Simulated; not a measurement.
```
CELL_PARAMETERS angstrom
      4.07765     0.00000     0.00000
      0.00000     5.75065     0.00000
      0.00000     0.00000    36.57440
ATOMIC_POSITIONS crystal
  Ge 0.00000 0.99891 0.00166
  Ge 0.50000 0.24810 0.99933
  Ge 0.50000 0.48492 0.05621
  Ge 0.00000 0.73490 0.05591
  Ge 0.00000 0.98793 0.11148
  Ge 0.50000 0.23769 0.11200
  Ge 0.50000 0.48798 0.16761
  Ge 0.00000 0.73777 0.16726
  Ge 0.00000 0.98811 0.22300
  Ge 0.50000 0.23792 0.22328
  Ge 0.50000 0.48811 0.27898
  Ge 0.00000 0.73792 0.27870
  Ge 0.00000 0.98798 0.33437
  Ge 0.50000 0.23777 0.33471
  Ge 0.50000 0.48793 0.39049
  Ge 0.00000 0.73769 0.38997
  Ge 0.00000 0.98492 0.44577
  Ge 0.50000 0.23490 0.44607
  Ge 0.50000 0.49891 0.50032
  Ge 0.00000 0.74810 0.50265
  Al 0.00000 0.00914 0.55728
  As 0.50000 0.25985 0.55775
  Al 0.50000 0.51652 0.61273
  As 0.00000 0.76440 0.61329
  Al 0.00000 0.01467 0.66841
  As 0.50000 0.26338 0.66788
  Al 0.50000 0.51449 0.72319
  As 0.00000 0.76330 0.72359
  Al 0.00000 0.01449 0.77879
  As 0.50000 0.26330 0.77839
  Al 0.50000 0.51467 0.83357
  As 0.00000 0.76338 0.83410
  Al 0.00000 0.01652 0.88925
  As 0.50000 0.26440 0.88868
  Al 0.50000 0.50914 0.94469
  As 0.00000 0.75985 0.94423
```

Computed with PBE (plane waves to 420 eV, PAW). Spin–orbit coupling is left out; PBE gaps are too small against experiment. Its k-point mesh 8×6×1, Fermi–Dirac width 0.01 eV.

Problem. This cell holds two materials in layers. Name them, and give its gap.

Solution. A (110) superlattice of 10 layers of Ge and 8 of AlAs (Ge in the diamond structure, AlAs in zinc blende), in-plane lattice that of Ge; the cell holds Ge20Al8As8; the substrate's cell, relaxed on its own mesh, departs from cubic by 0.3 %.
| Property | Value |
|---|---|
| strain of bulk AlAs held on this lattice, in plane and along the normal | +0.66 and +0.39 %, then -0.26 % |
| PBE gap of the superlattice over the mesh and listed points off it | 0.11 eV |
